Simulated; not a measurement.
**How far to go with shifted k-point meshes: PbO (P4mm, 4 atoms in the cell)**

```xyz
4
Lattice="3.9919 0.0000 0.0000 0.0000 3.9919 0.0000 0.0000 0.0000 5.0351" Properties=species:S:1:pos:R:3 pbc="T T T"
Pb     1.9960     0.0000     3.9018
Pb     0.0000     1.9960     1.1832
O      1.9960     1.9960     0.0000
O      0.0000     0.0000     0.0000
```

Method: PBE, PAW files (plane waves).

Base settings: basis.ecutwfc = 420 eV; kpoints.mp_grid.grid = 6 6 5; hamiltonian.xc = pbe; hamiltonian.pseudopotentials = {kind: paw} (the program's default PAW files); scf.occupations.method = fermi_dirac; scf.occupations.width = 0.02 eV.

In this ladder: kpoints.mp_grid.shift = 0.5 0.5 0.5.

Shifted meshes do not hold Γ, so a gap read on them misses any band edge there.

Only quantities that move along the ladder and can be compared are tabulated.

The count of work is k-points × plane waves × bands × iterations; it is no time. 

The starting cell has typed, rounded lattice constants, without a prior relaxation at this level. Its lattice was rescaled by up to half a per cent. One atom was moved a little off its site on purpose. Spin-orbit coupling is off. In the base run, with a pressure of about 5 GPa the cell is away from its equilibrium volume at this level. The program's pressure includes its estimate of the finite-basis (Pulay) stress.

| kpoints.mp_grid.grid | free energy less the last step's (meV/atom) | pressure (GPa) | largest difference of a force vector from the last step's (eV/Å) | gap on the mesh (eV) | count of work / last |
|---|---|---|---|---|---|
| 2 2 1 | 23.70 | 6.11 | 0.046 | 3.475 | 0.0032 |
| 2 2 2 | 19.51 | 5.44 | 0.062 | 3.693 | 0.0032 |
| 3 3 2 | 2.24 | 5.30 | 0.022 | 2.531 | 0.0095 |
| 3 3 3 | 2.67 | 5.31 | 0.049 | 1.954 | 0.019 |
| 4 4 3 | -0.78 | 5.23 | 0.000 | 2.464 | 0.019 |
| 4 4 4 | -0.86 | 5.23 | 0.002 | 2.284 | 0.019 |
| 5 5 4 | -0.01 | 5.25 | 0.000 | 1.663 | 0.038 |
| 6 6 5 | 0.00 | 5.25 | 0.000 | 1.873 | 0.057 |
| 7 7 5 | 0.01 | 5.25 | 0.000 | 1.564 | 0.095 |
| 7 7 6 | 0.02 | 5.25 | 0.000 | 1.509 | 0.095 |
| 8 8 6 | 0.00 | 5.25 | 0.000 | 1.699 | 0.095 |
| 9 9 7 | 0.00 | 5.25 | 0.000 | 1.482 | 0.19 |
| 10 10 8 | 0.00 | 5.25 | 0.000 | 1.584 | 0.19 |
| 11 11 9 | 0.00 | 5.25 | 0.000 | 1.439 | 0.33 |
| 12 12 10 | 0.00 | 5.25 | 0.000 | 1.516 | 0.33 |
| 13 13 11 | 0.00 | 5.25 | 0.000 | 1.419 | 0.53 |
| 15 15 12 | 0.00 | 5.25 | 0.000 | 1.412 | 0.69 |
| 16 16 13 | 0.00 | 5.25 | 0.000 | 1.458 | 0.80 |
| 18 18 14 | 0.00 | 5.25 | 0.000 | 1.444 | 1.0 |

Coarsest kpoints.mp_grid.grid that holds the free energy within 1 meV/atom of the last step, with all finer ones: 4 4 3, at 0.019 of the last step's count of work; the step before is off by 2.7 meV/atom.

Coarsest kpoints.mp_grid.grid that holds the pressure within 0.5 GPa of the last step, with all finer ones: 2 2 2, at 0.0032 of the last step's count of work; the step before is off by 0.87 GPa.

The gap on the mesh jumps up and down from mesh to mesh; it is no smooth measure of convergence.

Keys are those of the program.
